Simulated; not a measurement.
**Quick settings and what they miss: In2O3 (Ia-3, 40 atoms in the cell)**

Self-consistent single point.

```yaml
crystal:
  lattice:
    - [-4.98262, 4.98262, 4.98262]
    - [4.98262, -4.98262, 4.98262]
    - [4.98262, 4.98262, -4.98262]
  atoms:
    - { symbol: In, position: [0.50000, 0.50000, 0.50000] }
    - { symbol: In, position: [0.50000, 0.00000, 0.00000] }
    - { symbol: In, position: [0.00000, 0.00000, 0.50000] }
    - { symbol: In, position: [0.00000, 0.50000, 0.00000] }
    - { symbol: In, position: [0.25000, 0.71650, 0.46650] }
    - { symbol: In, position: [0.75000, 0.78350, 0.03350] }
    - { symbol: In, position: [0.46650, 0.25000, 0.71650] }
    - { symbol: In, position: [0.03350, 0.75000, 0.78350] }
    - { symbol: In, position: [0.71650, 0.46650, 0.25000] }
    - { symbol: In, position: [0.78350, 0.03350, 0.75000] }
    - { symbol: In, position: [0.75000, 0.28350, 0.53350] }
    - { symbol: In, position: [0.25000, 0.21650, 0.96650] }
    - { symbol: In, position: [0.53350, 0.75000, 0.28350] }
    - { symbol: In, position: [0.96650, 0.25000, 0.21650] }
    - { symbol: In, position: [0.28350, 0.53350, 0.75000] }
    - { symbol: In, position: [0.21650, 0.96650, 0.25000] }
    - { symbol: O, position: [0.53610, 0.77370, 0.54340] }
    - { symbol: O, position: [0.73030, 0.99270, 0.95660] }
    - { symbol: O, position: [0.76970, 0.72630, 0.26240] }
    - { symbol: O, position: [0.96390, 0.50730, 0.23760] }
    - { symbol: O, position: [0.54340, 0.53610, 0.77370] }
    - { symbol: O, position: [0.95660, 0.73030, 0.99270] }
    - { symbol: O, position: [0.26240, 0.76970, 0.72630] }
    - { symbol: O, position: [0.23760, 0.96390, 0.50730] }
    - { symbol: O, position: [0.77370, 0.54340, 0.53610] }
    - { symbol: O, position: [0.99270, 0.95660, 0.73030] }
    - { symbol: O, position: [0.72630, 0.26240, 0.76970] }
    - { symbol: O, position: [0.50730, 0.23760, 0.96390] }
    - { symbol: O, position: [0.46390, 0.22630, 0.45660] }
    - { symbol: O, position: [0.26970, 0.00730, 0.04340] }
    - { symbol: O, position: [0.23030, 0.27370, 0.73760] }
    - { symbol: O, position: [0.03610, 0.49270, 0.76240] }
    - { symbol: O, position: [0.45660, 0.46390, 0.22630] }
    - { symbol: O, position: [0.04340, 0.26970, 0.00730] }
    - { symbol: O, position: [0.73760, 0.23030, 0.27370] }
    - { symbol: O, position: [0.76240, 0.03610, 0.49270] }
    - { symbol: O, position: [0.22630, 0.45660, 0.46390] }
    - { symbol: O, position: [0.00730, 0.04340, 0.26970] }
    - { symbol: O, position: [0.27370, 0.73760, 0.23030] }
    - { symbol: O, position: [0.49270, 0.76240, 0.03610] }
```

Method: PBEsol, PAW files made with PBE (plane waves).

Base settings: basis.ecutwfc = 420 eV; kpoints.mp_grid.grid = 3 3 3; hamiltonian.xc = pbesol; hamiltonian.pseudopotentials = {kind: paw} (the program's default PAW files); scf.occupations.method = gaussian; scf.occupations.width = 0.1 eV.

Tight run (finer mesh or higher cutoff; not a proven limit): basis.ecutwfc: 420 eV → 590 eV; kpoints.mp_grid.grid: 3 3 3 → 5 5 5; scf.convergence.dr2_threshold: default (1e-07 eV) → 1e-09 eV. It gave top of the valence band (on the code's own zero) 9.45 eV; gap on the k-point mesh 1.35 eV; pressure 11.40 GPa; largest force (vector length) 0.429 eV/Å.

Quick runs, as changes from the base:
- A: the base itself
- B: basis.ecutwfc: 420 eV → 250 eV; kpoints.mp_grid.grid: 3 3 3 → 1 1 1
- C: basis.ecutwfc: 420 eV → 210 eV; kpoints.mp_grid.grid: 3 3 3 → 2 2 2; kpoints.mp_grid.shift: default → 0.5 0.5 0.5; scf.convergence.dr2_threshold: default (1e-07 eV) → 0.001 eV
- D: basis.ecutwfc: 420 eV → 250 eV

Gaps are read on each run's own mesh, which may miss the band edges.

The count of work is k-points × plane waves × bands × iterations; it is no time. 

Pressures in the table are the program's without its Pulay estimate, at a fixed set of plane waves; the tight run's value above holds the estimate.

The starting cell was generated: these elements placed on a structure prototype, without a prior relaxation; it need not be a known phase or ordering of this composition. Its lattice was rescaled by a random factor within 2.5 % of one. In the base run, with a pressure of about 11 GPa the cell is away from its equilibrium volume at this level.

| run | energy less tight (meV/atom) | pressure less tight (GPa) | largest miss in a force vector (eV/Å) | gap on the mesh less tight (eV) | count of work / tight |
|---|---|---|---|---|---|
| A | 2.4 | -0.36 | 0.001 | 0.000 | 0.20 |
| B | 1091.2 | -75.62 | 0.191 | -0.105 | 0.023 |
| C | 3744.5 | -214.89 | 0.592 | 1.085 | 0.028 |
| D | 1039.8 | -73.27 | 0.161 | -0.089 | 0.090 |

Among the runs at the tight run's level, the energy misses run from 2.4 to 3744.5 meV/atom.

Left out of this page: 2 runs of the series outside the window shown, repeating another row's setting, or not comparable.

Keys are those of the program.
